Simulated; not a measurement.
Base system: TiNi in the orthorhombic B33 structure (Cmcm), not the observed B2 austenite or B19′ martensite (4 atoms a cell; not spin-polarised; relaxed with 0.1 eV smearing).

```
TiNi
1.0
    2.88426     0.00000     0.00003
    0.00000     3.97343     0.00000
   -1.44117     0.00000     4.64052
Ti Ni
2 2
Direct
  0.64336   0.75000   0.78684
  0.35664   0.25000   0.21316
  0.91552   0.75000   0.33094
  0.08448   0.25000   0.66906
```

Cartesian axes are those of the cell as printed.

Method: PBEsol, no spin-orbit coupling.

It is then changed as follows: uniaxial strain ε_zz = −1.86 %, all other strain components held at zero; the atoms relax in the strained cell.

Stress of the strained cell less that of the base (GPa, compression positive):
```
    2.4     0.0     0.0
    0.0     2.8     0.0
    0.0     0.0     5.3
```

Question: Which secant stiffness values (nonlinear terms included at this strain) does this give?

Answer: With tension counted positive, σ_ii/ε with ε = -0.0186: C33 ≈ 280 GPa, C13 ≈ 130 GPa and C23 ≈ 150 GPa.

As a check, the harmonic strain energy ½ V₀ σ:ε is 4.1 meV/atom; the computed energy rise is 4.0 meV/atom.

The k-mesh is 20 × 14 × 12, Γ-centred, in both cells. Relaxations can't break the symmetry they start with, and stability was not tested. Run without spin polarisation: TiNi.
